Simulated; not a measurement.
Response to strain in BaZnBO3F

The parent structure is BaZnBO₃F (space group P-6, No. 174).

```yaml
crystal:
  lattice:
    - [5.03726, 0.00000, 0.00000]
    - [-2.51863, 4.36240, 0.00000]
    - [0.00000, 0.00000, 4.27348]
  atoms:
    - { symbol: Ba, position: [0.00000, 0.00000, 0.50000] }
    - { symbol: Zn, position: [0.66667, 0.33333, 0.00000] }
    - { symbol: B, position: [0.33333, 0.66667, 0.00000] }
    - { symbol: O, position: [0.62006, 0.92599, 0.00000] }
    - { symbol: O, position: [0.07401, 0.69406, 0.00000] }
    - { symbol: O, position: [0.30594, 0.37994, 0.00000] }
    - { symbol: F, position: [0.66667, 0.33333, 0.50000] }
```

Cartesian axes are those of the cell as printed.

Strains are applied to the cell and any free atomic positions relax; under biaxial strain the out-of-plane vector relaxes too; under stress the whole cell relaxes.

All numbers come from an electronic-structure code, PBEsol, PAW, cutoff 420 eV, no spin-orbit coupling.

Notes on the quantities. energy relative to the base: free energy F.

| case | energy relative to the base | gap character | smallest direct gap | band gap |
|---|---|---|---|---|
| base | 0 meV/atom | indirect, K → Γ | 4.27 eV | 3.72 eV |
| biaxial strain +3.51 %, plane normal [001], relaxed out of plane | +16 meV/atom | indirect, A → Γ | 4.31 eV | 3.55 eV |
| isotropic strain −5.21 % | +115 meV/atom | indirect, A → Γ | 4.63 eV | 3.95 eV |
| isotropic strain +2.80 % | +24 meV/atom | indirect, K → Γ | 4.06 eV | 3.47 eV |
| uniaxial strain ε_yy = −1.15 % | +0.9 meV/atom | indirect, k = (1/4, 3/8, 0) in the run's primitive reciprocal basis → Γ | 4.26 eV | 3.76 eV |
| uniaxial stress, 8 GPa tension along x | +29 meV/atom | indirect, E → Γ | 4.09 eV | 3.53 eV |
| uniaxial stress, 2 GPa tension along x | +1.7 meV/atom | indirect, k = (1/4, 3/8, 0) in the run's primitive reciprocal basis → Γ | 4.23 eV | 3.72 eV |

Beyond what the load breaks, stability against distortions was not tested. Labels are those of the standard path for the cell's own space group.
